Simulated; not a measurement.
## SnSe2: response to strain

The reference is SnSe$_{2}$ in the CdI2 type structure (space group P-3m1, No. 164; layered, stacked along the Cartesian z axis).

```yaml
crystal:
  lattice:
    - [3.82584, 0.00000, 0.00000]
    - [-1.91292, 3.31327, 0.00000]
    - [0.00000, 0.00000, 6.23092]
  atoms:
    - { symbol: Sn, position: [0.00000, 0.00000, 0.00000] }
    - { symbol: Se, position: [0.33333, 0.66667, 0.25294] }
    - { symbol: Se, position: [0.66667, 0.33333, 0.74706] }
```

Cartesian axes are those of the cell as printed.

Strains are applied to the cell and any free atomic positions relax; under biaxial strain the out-of-plane vector relaxes too; under stress the whole cell relaxes.

Computed with r2SCAN+rVV10/PAW, no spin-orbit coupling.

Notes on the quantities. energy relative to the base: free energy F.

```csv
change,energy relative to the base,smallest direct gap,volume per atom,gap character
base,0 meV/atom,1.49 eV,26.33 Å³,"indirect, K–Γ (71 % along) → k = (0, -1/2, 1/3) in the run's primitive reciprocal basis"
"biaxial strain −0.83 %, plane normal [001], relaxed out of plane",–,1.48 eV,26.09 Å³,"indirect, k = (0, 0.100, 0.167) in the run's primitive reciprocal basis → k = (0, -1/2, 1/3) in the run's primitive reciprocal basis"
isotropic strain +5.32 %,+69 meV/atom,–,30.76 Å³,direct at Γ
uniaxial strain ε_zz = +0.94 %,+0.2 meV/atom,1.48 eV,26.58 Å³,"indirect, K–Γ (71 % along) → k = (0, -1/2, 1/3) in the run's primitive reciprocal basis"
tensor shear ε_yz = +1.84 %,+0.9 meV/atom,1.49 eV,26.32 Å³,"indirect, Γ–C (29 % along) → k = (-1/2, 0, 1/3) in the run's primitive reciprocal basis"
"uniaxial stress, 0.5 GPa tension along z",+0.9 meV/atom,1.46 eV,26.83 Å³,"indirect, k = (0, 0.100, -0.167) in the run's primitive reciprocal basis → k = (0, -1/2, 1/3) in the run's primitive reciprocal basis"
```

Beyond what the load breaks, stability against distortions was not tested. k-point labels follow each cell's own Brillouin zone.
